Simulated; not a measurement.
The starting structures come from a database of crystals and need not be the phases stable at ambient conditions.

By LDA and PBEsol, the system below comes out a metal.

Here is the system:

```yaml
crystal:
  lattice:
    - [3.16079, 0.00000, 0.00000]
    - [0.00000, 5.85308, 0.00000]
    - [1.58039, 2.92654, 3.07944]
  atoms:
    - { symbol: In, position: [0.40234, 0.50000, 0.00000] }
    - { symbol: Sb, position: [0.84849, 0.00000, 0.00000] }
```

Space group of this cell: Imm2. The cell is taken as given; by PBEsol its mean pressure is -3.0 GPa.

The current runs along the normal of the first two printed vectors. All runs by the program, plane waves and PAW, without spin-orbit coupling; the base is PBEsol.

| run | mean pressure (GPa) | G/A, both spins (10¹⁵ S/m²) |
|---|---|---|
| base | -3.0 | 0.65 |
| all lengths scaled by 0.98 | -0.1 | 0.66 |
| all lengths scaled by 1.02 | -5.0 | (withheld) |
| lda in place of pbesol | -4.3 | 0.66 |
| lengths across the current scaled by 0.98, ions clamped | -1.1 | 0.66 |
| lengths across the current scaled by 1.02, ions clamped | -4.4 | (withheld) |
| lengths along the current scaled by 0.97, ions clamped | -1.6 | 0.65 |
| lengths along the current scaled by 1.03, ions clamped | -3.9 | 0.66 |

**Question.** Complete the blanks.

**Answer.** 
- all lengths scaled by 1.02, G/A, both spins (10¹⁵ S/m²): 0.63
- lengths across the current scaled by 1.02, ions clamped, G/A, both spins (10¹⁵ S/m²): 0.62
